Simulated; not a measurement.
A structure of (PbS)17/(PbSe)3 rock salt (001) superlattice on PbS off equilibrium:

```xyz
40
Lattice="4.2494 0.0000 0.0000 0.0000 4.2494 0.0000 0.0000 0.0000 60.5887" Properties=species:S:1:pos:R:3 pbc="T T T"
Pb     0.0000     0.0000     0.0000
S      2.1247     2.1247     0.0000
Pb     2.1247     2.1247     3.0026
S      0.0000     0.0000     3.0026
Pb     0.0000     0.0000     6.0053
S      2.1247     2.1247     6.0053
Pb     2.1247     2.1247     9.0079
S      0.0000     0.0000     9.0079
Pb     0.0000     0.0000    12.0106
S      2.1247     2.1247    12.0106
Pb     2.1247     2.1247    15.0132
S      0.0000     0.0000    15.0132
Pb     0.0000     0.0000    18.0158
S      2.1247     2.1247    18.0158
Pb     2.1247     2.1247    21.0185
S      0.0000     0.0000    21.0185
Pb     0.0000     0.0000    24.0211
S      2.1247     2.1247    24.0211
Pb     2.1247     2.1247    27.0237
S      0.0000     0.0000    27.0237
Pb     0.0000     0.0000    30.0264
S      2.1247     2.1247    30.0264
Pb     2.1247     2.1247    33.0290
S      0.0000     0.0000    33.0290
Pb     0.0000     0.0000    36.0317
S      2.1247     2.1247    36.0317
Pb     2.1247     2.1247    39.0343
S      0.0000     0.0000    39.0343
Pb     0.0000     0.0000    42.0369
S      2.1247     2.1247    42.0369
Pb     2.1247     2.1247    45.0396
S      0.0000     0.0000    45.0396
Pb     0.0000     0.0000    48.0422
S      2.1247     2.1247    48.0422
Pb     2.1247     2.1247    51.1342
Se     0.0000     0.0000    51.1342
Pb     0.0000     0.0000    54.3155
Se     2.1247     2.1247    54.3155
Pb     2.1247     2.1247    57.4968
Se     0.0000     0.0000    57.4968
```

Calculation: PBE (plane waves to 420 eV, PAW). Scalar-relativistic, without spin–orbit coupling. Its k-point mesh 7×7×1, Fermi–Dirac width 0.01 eV.

What forces act on the atoms (eV/Å, in the order given), and what is the pressure?


```json
[
 {"atom": "Pb1", "Fx": "0.000", "Fy": "0.000", "Fz": "0.080"},
 {"atom": "S2", "Fx": "0.000", "Fy": "0.000", "Fz": "-0.112"},
 {"atom": "Pb3", "Fx": "0.000", "Fy": "0.000", "Fz": "-0.037"},
 {"atom": "S4", "Fx": "0.000", "Fy": "0.000", "Fz": "-0.012"},
 {"atom": "Pb5", "Fx": "0.000", "Fy": "0.000", "Fz": "-0.004"},
 {"atom": "S6", "Fx": "0.000", "Fy": "0.000", "Fz": "0.007"},
 {"atom": "Pb7", "Fx": "0.000", "Fy": "0.000", "Fz": "-0.003"},
 {"atom": "S8", "Fx": "0.000", "Fy": "0.000", "Fz": "0.000"},
 {"atom": "Pb9", "Fx": "0.000", "Fy": "0.000", "Fz": "0.000"},
 {"atom": "S10", "Fx": "0.000", "Fy": "0.000", "Fz": "0.001"},
 {"atom": "Pb11", "Fx": "0.000", "Fy": "0.000", "Fz": "0.000"},
 {"atom": "S12", "Fx": "0.000", "Fy": "0.000", "Fz": "0.000"},
 {"atom": "Pb13", "Fx": "0.000", "Fy": "0.000", "Fz": "0.000"},
 {"atom": "S14", "Fx": "0.000", "Fy": "0.000", "Fz": "0.000"},
 {"atom": "Pb15", "Fx": "0.000", "Fy": "0.000", "Fz": "0.000"},
 {"atom": "S16", "Fx": "0.000", "Fy": "0.000", "Fz": "0.000"},
 {"atom": "Pb17", "Fx": "0.000", "Fy": "0.000", "Fz": "0.000"},
 {"atom": "S18", "Fx": "0.000", "Fy": "0.000", "Fz": "0.000"},
 {"atom": "Pb19", "Fx": "0.000", "Fy": "0.000", "Fz": "0.000"},
 {"atom": "S20", "Fx": "0.000", "Fy": "0.000", "Fz": "0.000"},
 {"atom": "Pb21", "Fx": "0.000", "Fy": "0.000", "Fz": "0.000"},
 {"atom": "S22", "Fx": "0.000", "Fy": "0.000", "Fz": "0.000"},
 {"atom": "Pb23", "Fx": "0.000", "Fy": "0.000", "Fz": "0.000"},
 {"atom": "S24", "Fx": "0.000", "Fy": "0.000", "Fz": "0.000"},
 {"atom": "Pb25", "Fx": "0.000", "Fy": "0.000", "Fz": "0.000"},
 {"atom": "S26", "Fx": "0.000", "Fy": "0.000", "Fz": "-0.001"},
 {"atom": "Pb27", "Fx": "0.000", "Fy": "0.000", "Fz": "0.003"},
 {"atom": "S28", "Fx": "0.000", "Fy": "0.000", "Fz": "0.000"},
 {"atom": "Pb29", "Fx": "0.000", "Fy": "0.000", "Fz": "0.004"},
 {"atom": "S30", "Fx": "0.000", "Fy": "0.000", "Fz": "-0.007"},
 {"atom": "Pb31", "Fx": "0.000", "Fy": "0.000", "Fz": "0.037"},
 {"atom": "S32", "Fx": "0.000", "Fy": "0.000", "Fz": "0.012"},
 {"atom": "Pb33", "Fx": "0.000", "Fy": "0.000", "Fz": "-0.080"},
 {"atom": "S34", "Fx": "0.000", "Fy": "0.000", "Fz": "0.112"},
 {"atom": "Pb35", "Fx": "0.000", "Fy": "0.000", "Fz": "-0.062"},
 {"atom": "Se36", "Fx": "0.000", "Fy": "0.000", "Fz": "0.129"},
 {"atom": "Pb37", "Fx": "0.000", "Fy": "0.000", "Fz": "0.000"},
 {"atom": "Se38", "Fx": "0.000", "Fy": "0.000", "Fz": "0.000"},
 {"atom": "Pb39", "Fx": "0.000", "Fy": "0.000", "Fz": "0.062"},
 {"atom": "Se40", "Fx": "0.000", "Fy": "0.000", "Fz": "-0.129"}
]
```

Pressure: 0.44 GPa.
